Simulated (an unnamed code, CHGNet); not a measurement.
Segregation of Fe: Al (fcc), Σ19 (331) [1-10] symmetric tilt

One Fe atom replaces one Al atom in a bicrystal of 36 atoms (one solute to 36 Å² of one boundary, a high coverage); atoms relaxed, cell held. Energies count from the site farthest from both boundaries, which lies only 4.0 Å away; negative means that the solute is drawn to the site. The cell is neutral. 

Levels: PBE (unnamed code, plane waves, PAW) and the machine-learned potential CHGNet 0.3.0. Spin-orbit coupling is left out.

```json
[
 {"distance (Å)": "0.00", "PBE (eV)": "-0.24", "CHGNet (eV)": "-0.03"},
 {"distance (Å)": "0.00", "PBE (eV)": "-0.24", "CHGNet (eV)": "-0.03"},
 {"distance (Å)": "1.31", "PBE (eV)": "-0.57", "CHGNet (eV)": "-0.13"},
 {"distance (Å)": "1.85", "PBE (eV)": "-0.71", "CHGNet (eV)": "0.00"},
 {"distance (Å)": "3.98", "PBE (eV)": "0.00", "CHGNet (eV)": "0.00"}
]
```
